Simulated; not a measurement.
Take LiNbO2 (space group P6_3/mmc, No. 194; a = 2.892 Å, c = 10.393 Å) as the base. Axes: x lies along a and z along c of the hexagonal cell.

Structures relaxed with the program, PBEsol, PAW, cutoff 420 eV, no SOC.

Base:

Simulated powder pattern, Cu Kα, λ = 1.54184 Å (kinematic, ideal powder, no thermal factors, no anomalous dispersion; the 14 strongest lines at most, above 2 %, up to 2θ = 90°):

```
2θ (°)  I/Imax (%)    hkl
------  ----------  -----
17.06          100  (002)
34.52          9.6  (004)
35.85           20  (100)
36.92           42  (101)
39.96           23  (102)
44.65           64  (103)
57.63           27  (105)
64.43           16  (110)
67.20           14  (112)
74.26          5.9  (107)
75.20          7.4  (114)
76.64          5.6  (201)
81.78          9.7  (203)
87.97          7.5  (116)
```

After one change:

Simulated powder pattern, Cu Kα, λ = 1.54184 Å (kinematic, ideal powder, no thermal factors, no anomalous dispersion; the 14 strongest lines at most, above 2 %, up to 2θ = 90°):

| 2θ (°) | I/Imax (%) |
|---|---|
| 16.87 | 100 |
| 34.11 | 9.4 |
| 35.43 | 20 |
| 36.48 | 41 |
| 39.48 | 24 |
| 44.11 | 63 |
| 56.91 | 28 |
| 63.61 | 16 |
| 66.33 | 14 |
| 73.27 | 6.0 |
| 74.19 | 7.3 |
| 75.61 | 5.5 |
| 80.64 | 9.5 |
| 86.71 | 7.1 |

**Question.** Which change produced these results?
A. biaxial strain +1.78 %, plane normal [001], relaxed out of plane
B. isotropic strain +1.16 %
C. uniaxial strain ε_yy = −0.34 %
D. uniaxial strain ε_zz = −1.17 %

**Answer.** B, isotropic strain +1.16 %. Its volume per atom is 9.74 Å³ against 9.41 Å³, and its space group is P6_3/mmc (No. 194).

Whether these cells are dynamically stable was not tested.
